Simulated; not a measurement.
A computed series for MnO: magnetic orders

Consider MnO in the rock salt structure (space group Fm-3m, No. 225; a = 4.4770 Å; ferromagnetic).

Each order is relaxed in cell and atoms; arrows give the starting signs on the magnetic atoms.

Calculations: Kohn–Sham DFT with the PBEsol+U (U_eff on d states: Mn 3.90 eV) functional, run with PAW and 420 eV plane waves, no SOC.

Problem. Only one of these has no band gap. Which?
A) ↑↓ start, q = (0, 1/2, 1/2), 4 atoms
B) ↑↓ start, q = (0, 0, 1/2), 4 atoms
C) non-magnetic

Solution. C, non-magnetic. Computed: ↑↓ start, q = (0, 1/2, 1/2), 4 atoms: 0.48 eV; ↑↓ start, q = (0, 0, 1/2), 4 atoms: 1.60 eV; non-magnetic: zero

Order B is the antiferromagnetic order that real MnO takes at low temperature. No phonon test of stability was made. Spin-polarised in the final run: ↑↓ start, q = (0, 1/2, 1/2), 4 atoms, base and ↑↓ start, q = (0, 0, 1/2), 4 atoms; the other runs are not. In its common phase, real MnO is an antiferromagnetic insulator at low temperature. The U values are a database's picks, fitted on other projectors than the ortho-atomic ones used here.
